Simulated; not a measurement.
P3N5 (C2/c, No. 15; cell taken from a computed entry), treated with r²SCAN+rVV10 (PAW).

Settings: plane-wave cutoff 500 eV, 10×10×6 k mesh (along the axes of the cell as run), Fermi–Dirac smearing 0.05 eV, scalar-relativistic PAW data made under PBE.

Cell (relaxed at this level):

```
N5P3
1.0
    4.05970    -2.92396    -0.00244
    4.05970     2.92396    -0.00244
   -3.99079     0.00000     8.25521
P N
6 10
Direct
  0.48117   0.51883   0.25000
  0.51883   0.48117   0.75000
  0.93081   0.33845   0.55574
  0.06919   0.66155   0.44426
  0.66155   0.06919   0.94426
  0.33845   0.93081   0.05574
  0.21228   0.49899   0.59917
  0.78772   0.50101   0.40083
  0.50101   0.78772   0.90083
  0.49899   0.21228   0.09917
  0.49385   0.77394   0.19362
  0.50615   0.22606   0.80638
  0.22606   0.50615   0.30638
  0.77394   0.49385   0.69362
  0.00000   0.00000   0.50000
  0.00000   0.00000   0.00000
```

Question: What does this level give for the band gap?

Answer: 
* **band gap**: 4.12 eV (on the SCF k mesh)

Measured, for comparison: band gap 5.87 ± 0.2 eV (temperature not stated, not corrected to a static lattice, soft X-ray emission and absorption; as tabulated in Tolhurst et al. (2016), doi:10.1002/chem.201601149). Computed (rounded) less measured: band gap -1.75 eV.

Note: the relaxation could not lower the start's symmetry, so the cell can be a saddle point above a distorted one.

Computed values are for the static lattice.

Cost on a shared machine: around 26 core-minutes (rough).

The program is a first-principles code.
